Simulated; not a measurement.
# Element substitutions in LiTaO3

Take LiTaO₃ (space group R3c, No. 161) as the base.

```xyz
10
Lattice="2.5695 1.4835 4.5883 -2.5695 1.4835 4.5883 0.0000 -2.9670 4.5883" Properties=species:S:1:pos:R:3 pbc="T T T"
Li     0.0000     0.0000     9.7093
Li     0.0000     0.0000     2.8269
Ta     0.0000     0.0000    13.6072
Ta     0.0000     0.0000     6.7248
O     -0.6353     1.4368     8.0561
O      1.5620    -0.1682     8.0561
O     -0.9267    -1.2686     8.0561
O      1.0075     1.3153     5.7619
O      0.6353    -1.5302     5.7619
O     -1.6428     0.2149     5.7619
```

Each row replaces one element on all its sites; cell and atoms are relaxed.

Computed with an electronic-structure code, PBEsol, PAW, cutoff 420 eV, no spin-orbit coupling, earlier PAW set.

```json
[
 {"variant": "base", "space group": "R3c (No. 161)", "volume per atom": "10.49 Å³"},
 {"variant": "Li → Ho", "space group": "R3c (No. 161)", "volume per atom": "12.51 Å³"},
 {"variant": "O → S", "space group": "R3c (No. 161)", "volume per atom": "18.61 Å³"},
 {"variant": "Li → Be", "space group": "R-3c (No. 167)", "volume per atom": "9.99 Å³"}
]
```

The magnetic state is the one reached from the starting moments; the real material's order can differ, and small cells can't hold many antiferromagnetic ones. Open 4f shells without U are poorly described, and the f state was not checked. Whether these cells are dynamically stable was not tested. As relaxed here, HoTaO3, LiTaS3 and TaBeO3 are hypothetical phases, not in the database extracts checked. No Hubbard U is applied, and correlation can decide whether such a compound is a metal.
